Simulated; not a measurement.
For rock-salt SiC (model structure), LDA (PAW) gives:

| Item | Value |
|---|---|
| equilibrium lattice constant a | 4.006 Å |
| enthalpy of formation | 0.383 eV/atom |

### Question
What does rVV10 (PAW) give for the same quantities?

### Answer

- lattice constant a: 4.078 Å (rises by 1.8 %)
- formation enthalpy: 0.679 eV/atom (goes up by 0.296 eV/atom)

Changes are worked out from the printed values.

Unless a cell is named, each level is at its own relaxed cell (LDA 8.03, rVV10 8.47 Å³/atom).

The program's density-functional and Hartree–Fock values are scalar-relativistic unless marked +SOC, with PAW data made under PBE.

A model structure was made by putting elements into a prototype or built by hand; it is no filed structure, need not be a known phase, and can be a saddle point held by its symmetry.
